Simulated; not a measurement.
**Response to strain in HgF2**

The reference is HgF2 in the fluorite structure (space group Fm-3m, No. 225; a = 5.5388 Å).

Strains are applied to the cell and any free atomic positions relax.

Calculations: PBEsol, without spin-orbit coupling.

Notes on the quantities. energy relative to the base: free energy F.

```
case                      energy relative to the base  band gap   pressure   electron mass
------------------------  ---------------------------  --------  ---------  --------------
base                                       0 meV/atom   0.80 eV   0.01 GPa  0.27 mₑ (at Γ)
isotropic strain −3.00 %                 +41 meV/atom   0.78 eV  11.67 GPa  0.28 mₑ (at Γ)
isotropic strain −2.50 %                 +28 meV/atom   0.79 eV   9.34 GPa  0.28 mₑ (at Γ)
isotropic strain −0.50 %                +1.1 meV/atom   0.80 eV   1.59 GPa  0.27 mₑ (at Γ)
isotropic strain +0.50 %                            …   0.80 eV          …  0.26 mₑ (at Γ)
isotropic strain +1.00 %                +3.9 meV/atom   0.80 eV  -2.80 GPa  0.26 mₑ (at Γ)
isotropic strain +1.50 %                +8.5 meV/atom   0.80 eV  -4.04 GPa  0.26 mₑ (at Γ)
isotropic strain +2.00 %                 +15 meV/atom   0.80 eV  -5.18 GPa  0.26 mₑ (at Γ)
isotropic strain +2.50 %                 +23 meV/atom   0.80 eV  -6.22 GPa  0.25 mₑ (at Γ)
isotropic strain +3.00 %                 +32 meV/atom   0.80 eV  -7.18 GPa  0.25 mₑ (at Γ)
```

**Question.** Fill in the withheld entries from the trend.

**Answer.** 
- isotropic strain +0.50 %, energy relative to the base: +1.0 meV/atom
- isotropic strain +0.50 %, pressure: -1.45 GPa

With Hg present, leaving out spin-orbit coupling can change the band edges. Effective masses come from finite differences of ±0.01 Å⁻¹. No phonon test of stability was made.
